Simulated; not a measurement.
A relaxation of the atoms of N4C4NiCsK (P1, 22 atoms in the cell) with the program.

Computed with PBEsol, default PAW files made with PBE (plane waves).

This input was run:

Input:
```yaml
crystal:
  lattice:
    - [7.303748, 0.000000, 0.000000]
    - [-2.780785, 8.021372, 0.000000]
    - [-0.237911, -4.285459, 7.865493]
  atoms:
    - { symbol: N, position: [0.629909, 0.622349, 0.840632] }
    - { symbol: N, position: [0.363754, 0.379281, 0.151469] }
    - { symbol: N, position: [0.014368, 0.383908, 0.722502] }
    - { symbol: N, position: [0.983154, 0.621371, 0.276515] }
    - { symbol: N, position: [0.612464, 0.821165, 0.552941] }
    - { symbol: N, position: [0.386175, 0.171742, 0.445049] }
    - { symbol: C, position: [0.759069, 0.887509, 0.537061] }
    - { symbol: C, position: [0.237211, 0.106536, 0.466120] }
    - { symbol: Ni, position: [0.000329, -0.000557, 0.502980], spin: 2.0 }
    - { symbol: Cs, position: [0.623551, 0.245369, 0.868025] }
    - { symbol: Cs, position: [0.378721, 0.756963, 0.127862] }
    - { symbol: C, position: [0.126702, 0.885708, 0.855189] }
    - { symbol: C, position: [0.872888, 0.113474, 0.144227] }
    - { symbol: C, position: [0.779204, 0.762882, 0.906578] }
    - { symbol: C, position: [0.228429, 0.241337, 0.094691] }
    - { symbol: N, position: [0.214996, 0.820842, 0.771122] }
    - { symbol: N, position: [0.786860, 0.175333, 0.230299] }
    - { symbol: C, position: [0.016909, 0.240421, 0.639591] }
    - { symbol: C, position: [0.981557, 0.763215, 0.362243] }
    - { symbol: Ni, position: [0.001355, 0.004387, 0.003531], spin: 2.0 }
    - { symbol: K, position: [0.262955, 0.525020, 0.514360] }
    - { symbol: K, position: [0.739440, 0.471747, 0.487014] }
kpoints:
  mp_grid: { grid: [3, 3, 2] }
hamiltonian:
  xc: pbesol
  pseudopotentials: { kind: paw }
magnetization:
  spin_polarized: true
scf:
  occupations: { method: cold, width: 0.05 }
relax:
  f_tol: 0.1
output:
  forces: true
  eigenvalues: true
  stress: true
```

Log, with long lists cut:

```
   [... SCF lines of the steps left out ...]
relax step   1: F+E_penalty+E_count = -30813.56062555 eV  Δ(F+E_penalty+E_count) = +0.000e0 eV  max|allowed force component| = 1.144e1 eV/Å  Δτ_max = 0.0000 Å  (15 SCF iters, dr2 threshold 1.00e-4 eV, accepted)
relax step   2: F+E_penalty+E_count = -30816.42756804 eV  Δ(F+E_penalty+E_count) = -2.867e0 eV  max|allowed force component| = 1.359e0 eV/Å  Δτ_max = 0.1932 Å  (9 SCF iters, dr2 threshold 1.00e-4 eV, accepted)
   [... lines left out ...]
relax step   6: F+E_penalty+E_count = -30816.67565704 eV  Δ(F+E_penalty+E_count) = -5.835e-3 eV  max|allowed force component| = 2.480e-1 eV/Å  Δτ_max = 0.0780 Å  (7 SCF iters, dr2 threshold 3.00e-5 eV, accepted)
relax step   7: F+E_penalty+E_count = -30816.67843484 eV  Δ(F+E_penalty+E_count) = -2.778e-3 eV  max|allowed force component| = 4.464e-2 eV/Å  Δτ_max = 0.0363 Å  (6 SCF iters, dr2 threshold 3.11e-5 eV, accepted)
relax step   8: F+E_penalty+E_count = -30816.67843969 eV  Δ(F+E_penalty+E_count) = -4.847e-6 eV  max|allowed force component| = 4.488e-2 eV/Å  Δτ_max = 0.0000 Å  (5 SCF iters, accepted)
the relaxation's final electronic state is not compared with the one that a single-point calculation of its input finds at the relaxed geometry …
Stability not checked (fill_not_monotonic)
Magnetization: 0.0000 μB (72.0000 up, 72.0000 down)
Absolute magnetization: 0.0000 μB (∫|ρ↑−ρ↓|, with the PAW one-centre terms)
Spin contamination: 0.0000 ħ² per cell (⟨S²⟩ above its minimum at these occupations)
   [... lines left out ...]
Free energy (F): -30816.678440 eV
Fermi energy:    3.043447 eV
   [... lines left out ...]
    - { symbol: C, position: [1.0233481431182316, 0.772636794032414, 0.38155374594811337] }
    - { symbol: Ni, position: [0.00031495934955322807, 3.06590202849581e-5, 5.9473879341293816e-5] }
    - { symbol: K, position: [0.24279812024017647, 0.5009503582479756, 0.47065692144631327] }
    - { symbol: K, position: [0.7560386904530257, 0.49894363038142503, 0.5291562518446159] }
```

The run converged.  The full log also holds: “iter 7 did not close the SCF: its close was put off for a magnetic moment that had not settled (scf_convergence_deferred on its scf_iter line)”.

Summary of the result:
* **Free energy E − TS (on the zero of these files)**: -30816.6784 eV
* **Top of the valence band (on the code's own zero)**: 1.50 eV
* **Gap on the k-point mesh**: 3.01 eV
* **Pressure**: 0.20 GPa
* **Largest force (vector length)**: 0.055 eV/Å
* **Size of the cell's spin moment**: 0.00 μB
* **Relaxation steps**: 8

The starting cell comes from a database of published, mostly measured structures (it also holds non-ambient and calculated ones), without a prior relaxation at this level. Its lattice was rescaled by a random factor within 2.5 % of one. For this run, on top of that: atoms moved at random. The starting moments vanished: the run ended non-magnetic, which need not be the lowest state. The program warned that a starting moment was not kept. The program's pressure includes its estimate of the finite-basis (Pulay) stress.

Cost on one core of a shared machine: roughly 8 min.
